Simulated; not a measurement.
# Computed paths: Cu-vacancy pair in rock-salt TaC, neutral cell

System: Cu-vacancy pair (Cu on one host Ta site, one Ta site vacant) in rock-salt TaC (neutral cell). These are PBE, PAW (plane waves to 420 eV) values and carry that method's errors.

Cell of 64 host sites held at the relaxed PBE lattice; a 3×3×3 k-point mesh shifted by half a step; Fermi-Dirac width 0.10 eV, spin-restricted; finite-size errors left in. Energies are static. Spin-orbit coupling is left out. Forms of the defect that were not tried may lie lower.

Barriers: single points on a 4×4×4 k-point mesh shifted by half a step at the bands' geometries. The site energies are from this denser mesh too. The site with Cu and vacancy 5.48 Å apart lies 0.02 eV over the lowest on it but 0.10 eV on the 3×3×3 mesh, so this small difference is not converged with the mesh.

```json
[
 {"Route": "the Cu atom itself jumps into the vacancy (Cu-vacancy distance between ideal sites 3.16 Å throughout)", "Start site over the lowest site run (eV)": "0.00", "Hop (Å)": "1.62", "Forward barrier (eV)": "0.18", "Backward barrier (eV)": "0.18", "Neighbours at the start": "2 C at 1.91, 2 C at 2.37 Å", "Neighbours at the saddle": "2 C at 1.81 Å", "Saddle order": "not checked, on a symmetry element", "Forward, on the band's own sampling (eV)": "0.19"},
 {"Route": "one Ta atom jumps into the vacancy from a nearby Ta site (Cu-vacancy distance between ideal sites 3.16 Å throughout)", "Start site over the lowest site run (eV)": "0.00", "Hop (Å)": "3.05", "Forward barrier (eV)": "3.96", "Backward barrier (eV)": "3.96", "Neighbours at the start": "2 C at 2.20, C at 2.23, C at 2.26, 2 C at 2.28; Cu at 2.81 Å", "Neighbours at the saddle": "C at 1.96, C at 2.03, C at 2.10, C at 2.15 Å", "Saddle order": "not checked", "Forward, on the band's own sampling (eV)": "3.92"},
 {"Route": "one Ta atom jumps into the vacancy from a nearby Ta site (Cu-vacancy distance between ideal sites 5.48 Å throughout)", "Start site over the lowest site run (eV)": "0.02", "Hop (Å)": "3.02", "Forward barrier (eV)": "5.21", "Backward barrier (eV)": "5.21", "Neighbours at the start": "C at 2.18, C at 2.19, 2 C at 2.24, C at 2.28, C at 2.30 Å", "Neighbours at the saddle": "2 C at 1.97, 2 C at 2.19 Å", "Saddle order": "not checked", "Forward, on the band's own sampling (eV)": "5.18"}
]
```

Paths come from CI-NEB runs. Of the routes that converged and passed our checks, the lowest saddle point lies 0.18 eV above the lowest of the sites run (the Cu atom itself jumps into the vacancy (Cu-vacancy distance between ideal sites 3.16 Å throughout)); other sites, such as split forms, and other routes may lie lower. A band can be held on a symmetry element, so unchecked saddle points there may be too high.

The whole set of runs took very roughly 17 core-hours.
